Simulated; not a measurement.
The structure below was relaxed with PBEsol-D3(BJ), PAW, 420 eV (no SOC).

```
CELL_PARAMETERS angstrom
      3.28997     0.00000     0.00000
     -1.64498     2.84920     0.00000
      0.00000     0.00000     4.19698
ATOMIC_POSITIONS crystal
  Be 0.00000 0.00000 0.00000
  S  0.33333 0.66667 0.27146
  S  0.66667 0.33333 0.72854
```

**Question.** Find the space group and the Wyckoff positions.

**Answer.** Space group P-3m1 (No. 164); a = 3.290 Å, b = 3.290 Å, c = 4.197 Å, α = 90.00°, β = 90.00°, γ = 120.00°

| atom | site | symmetry | x | y | z |
|---|---|---|---|---|---|
| Be | 1a | -3m. | 0.0000 | 0.0000 | 0.0000 |
| S | 2d | 3m. | 0.3333 | 0.6667 | 0.2715 |

**Question.** Describe the coordination.

**Answer.** The crystal has 3 atoms in its conventional cell. Conventional cell: a = b = 3.2900 Å, c = 4.1970 Å, α = β = 90.00°, γ = 120.00°. Be sees 6 S at 2.215 Å (octahedral). S has 3 Be at 2.215 Å (trigonal pyramidal). (Neighbours: up to the widest gap in distance over summed covalent radii, below 1.35, at either atom; cation-cation and far metal-metal contacts left out.)

No symmetry-breaking start was tried, so stability is untested. All final runs are without spin polarisation. The cell is TaS2, after this change: Ta → Be; the result is a hypothetical phase, not in the database extracts checked. BeS2 changed shape or symmetry markedly on relaxing and may have left the parent's structure type.
